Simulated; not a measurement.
The parent structure is PbO2 in the rutile structure (space group P4_2/mnm, No. 136; a = 4.9983 Å, c = 3.4115 Å).

The change: a hydrostatic pressure of 5 GPa.

Levels (PAW): PBEsol (420 eV, no spin-orbit coupling); PBEsol+SOC (420 eV, with spin-orbit coupling).

The geometry is relaxed with PBEsol.

| Property | Result |
|---|---|
| PBEsol pressure | 5.0 GPa |

With PBEsol+SOC at the same geometry, the pressure shrinks by 0.5 GPa, from 5.0 GPa to 4.5 GPa.

Single points use the geometry relaxed with PBEsol. The spin-orbit shifts are approximate. Load acts through the strain it causes; cell and atoms are relaxed under it. No phonon test of stability was made. No other phases were tried under pressure. The runs without spin-orbit coupling are not spin-polarised.
